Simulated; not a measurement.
A computed series for InP: alloy series

The parent structure is InP in the zinc blende structure (space group F-43m, No. 216; a = 5.907 Å).

The other end (x = 1) is AlP in the zinc blende structure (space group F-43m, No. 216): 20.56 Å³/atom, gap 1.93 eV.

Al replaces a fraction x of In; each row is one arrangement (x, atoms in the cell, starting space group or random), fully relaxed.

Computed with r2SCAN, spin-orbit coupling left out.

Before the change:

- Band gap: 1.03 eV

Q: The aim is a band gap between 1.52 eV and 1.64 eV. Which of these changes reaches it?
(A) x(Al) = 0.25, 8 atoms, Cm
(B) x(Al) = 0.5, 8 atoms, I-42d
(C) x(Al) = 0.75, 8 atoms, P-4m2

A: A, x(Al) = 0.25, 8 atoms, Cm. It gives 1.56 eV; x(Al) = 0.5, 8 atoms, I-42d gives 2.00 eV; x(Al) = 0.75, 8 atoms, P-4m2 gives 1.87 eV. Changes not listed may reach it too

These are small ordered cells, not random alloys; other orderings at the same x differ. No phonon test of stability was made.
